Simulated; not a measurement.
A zone-centre phonon calculation of GaPPt5 (P4/mmm, 7 atoms in the cell) with the program.

Level of theory: LDA (PW92), PAW files made with PBE (plane waves).

```xyz
7
Lattice="3.8487 0.0000 0.0000 0.0000 3.8487 0.0000 0.0000 0.0000 6.7634" Properties=species:S:1:pos:R:3 pbc="T T T"
Ga     1.9243     1.9243     0.0000
P      0.0000     0.0000     3.3817
Pt     0.0000     1.9243     1.9609
Pt     0.0000     1.9243     4.8026
Pt     1.9243     0.0000     1.9609
Pt     1.9243     0.0000     4.8026
Pt     0.0000     0.0000     0.0000
```

Reference input (self-consistent single point, DFT, PBEsol, plane waves, PAW files made with PBE): basis.ecutwfc = 420 eV; kpoints.mp_grid.grid = 7 7 4; hamiltonian.xc = pbesol; hamiltonian.pseudopotentials = {kind: paw} (the program's default PAW files); scf.occupations.method = gaussian; scf.occupations.width = 0.1 eV. This run's input differs from it in these lines:

Input:
```diff
@@ -18,3 +18,3 @@
 hamiltonian:
-  xc: pbesol
+  xc: lda
   pseudopotentials: { paw: { folder: ./paw }, kind: paw }
@@ -22,6 +22,4 @@
   occupations: { method: gaussian, width: 0.1 }
-output:
-  forces: true
-  eigenvalues: true
-  stress: true
+phonons:
+  method: dfpt
```

Output (repeated stretches shortened):

```
SCF iter   1: F=—  HF=-65671.701098 eV  |F-HF|=—  |Δ(HF+E_count)|=         —  Δρ=1.08e-1  dr2=1.65e1  ethr=3.10e-3  ⟨swp⟩=6.2  Hψ=11517  notcnv=0  defer=18
all-band conjugate gradients solve this SCF's bands
preconditioner: auto → Kerker (q_TF=auto, 2.763 Å⁻¹)
SCF iter   2: F=—  HF=-65668.922303 eV  |F-HF|=—  |Δ(HF+E_count)|=    2.78e0  Δρ=5.38e-2  dr2=5.20e0  ethr=3.10e-3  ⟨swp⟩=2.0  Hψ=4932  notcnv=0  defer=209
   [... lines left out ...]
SCF iter  12: F=—  HF=-65667.704585 eV  |F-HF|=—  |Δ(HF+E_count)|=  1.60e-10  Δρ=3.90e-7  dr2=2.24e-10  ethr=2.75e-12  ⟨swp⟩=2.1  Hψ=4441  notcnv=0  defer=202
SCF iter  13: F=—  HF=-65667.704585 eV  |F-HF|=—  |Δ(HF+E_count)|=  4.37e-11  Δρ=1.56e-7  dr2=1.78e-11  ethr=1.00e-12  ⟨swp⟩=2.0  Hψ=3238  notcnv=0  defer=202
SCF iter  14: F=—  HF=-65667.704585 eV  |F-HF|=—  |Δ(HF+E_count)|=    0.00e0  Δρ=7.52e-8  dr2=4.57e-12  ethr=1.00e-12  ⟨swp⟩=12.9  Hψ=15870  notcnv=0
SCF iter  15: F=-65667.704585 eV  HF=-65667.704585 eV  |F-HF|=0.00e0  |Δ(HF+E_count)|=  1.46e-11  Δρ=1.83e-8  dr2=4.43e-13  ethr=1.00e-12  ⟨swp⟩=5.0  Hψ=11073  notcnv=0
SCF 1 converged in 15 iterations: F = -65667.704585 eV  dr2 = 4.43e-13
DFPT response loops at Γ: preconditioner auto → Kerker (q_TF=auto, 2.763 Å⁻¹) (partly filled bands, converged f_vac=0.004) …
Free energy (F): -65667.704585 eV
Internal energy: -65667.698787 eV  (E = F + TS)
E sigma→0 (E₀):  -65667.701686 eV
Entropy (-TS):   -0.005798 eV (-0.828 meV/atom)
Fermi energy:    21.528125 eV
--- Phonons (Γ-DFPT): 9 representative perturbations + reference, on 48 of 196 k-points (Σ response iterations 34) ---
  k mesh reduced under 4 symmetry operations, with k and −k counted as one. Each operation leaves every solved displacement unchanged or reverses it
  ASR residual: 2.755e-5 → 0.000e0 eV/Å²; symmetrization residual: 8.679e-6 eV/Å²
  ASR residual per site (eV/Å²): 1.96e-5 1.15e-5 1.12e-5 1.12e-5 1.12e-5 1.12e-5 2.75e-5
  Γ frequencies (cm⁻¹): 0.00 0.00 0.00 65.84 65.84 89.38 90.26 90.26 122.36 122.36 123.88 128.23 146.74 180.78 180.78 186.93 190.61 190.61 308.00 308.00 378.88
  non-analytic LO–TO correction: not included (Born effective charges unavailable; polar crystals: no LO–TO splitting at Γ)
```

The run converged in 15 iterations. 

Summary of the result:
```
Quantity                                                                                                                                         Value
--------------------------------------------------------  --------------------------------------------------------------------------------------------
Free energy E − TS (on the zero of these files)                                                                                         -65667.7046 eV
Fermi level (on the code's own zero)                                                                                                          21.53 eV
Zone-centre frequencies (cm⁻¹; negative means imaginary)  0, 0, 0, 66, 66, 89, 90, 90, 122, 122, 124, 128, 147, 181, 181, 187, 191, 191, 308, 308, 379
```

The starting cell comes from a database of computed structures (which also holds hypothetical and non-ambient phases and stackings), without a prior relaxation at this level. Its lattice was rescaled by a random factor within 2.5 % of one. Spin polarisation is off.

Cost on one core of a shared machine: roughly 3 min.
